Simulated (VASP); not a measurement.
# Pd: transverse stress against strain

Pd (fcc, Fm-3m, 15.269 Å³/atom at rest, cube axes along x, y and z) under a strain ε along a cube axis (axis z), the other axes held. PBE in VASP (plane waves, PAW), 480 eV, 20×20×20 Γ-centred mesh, Methfessel-Paxton smearing 0.10 eV; ions are relaxed within the symmetry of each cell. Stress is positive for a compressed cell.

Here s stands for strain and y for stress xx.

```csv
strain (%),stress xx (GPa)
-1.50,2.66
-1.00,1.80
-0.50,0.98
0.00,0.20
0.50,-0.55
1.00,-1.27
1.50,-1.96
3.00,?
```

Task: Using a straight line, estimate the missing y at s = 3.00 from the other rows, showing the fit.

Result: Means: s 0, y 0.266. About the means, the sum of products is -10.765 and the sum of squares of s is 7.0000; the slope is their ratio. Least squares gives y = 0.266 - 1.5379·s. Residuals (row less fit): 0.087, -0.004, -0.055, -0.066, -0.047, 0.002, 0.081; standard error 0.069 (degrees of freedom: 5). The slope gives the elastic constant C12 = 154 ± 3 GPa. At the withheld row, y = 0.266 - 1.5379 × 3.0 = -4.348 GPa. The calculation gives -3.89 GPa, 0.458 GPa above the prediction (7.0 % of the range of y in the table). The row lies outside the fitted rows, so this is an extrapolation. From the scatter of the fitted rows alone, a prediction at this place has a standard error of 0.107 GPa, so the miss is 4.3 times that.

One order more, fitted to all 13 runs of the series, follows each within 0.02, so the miss is the next term of a smooth law. In a metal these values are sensitive to mesh and smearing; energies are taken to zero smearing, stresses follow the free energy. Rows are the converged runs of the series near zero and its far end; series whose fitted rows scatter by over a few per cent of the range, as at a crossing or softening among them, aren't shown in this form. Most that stay on the fit to the last digits aren't either.
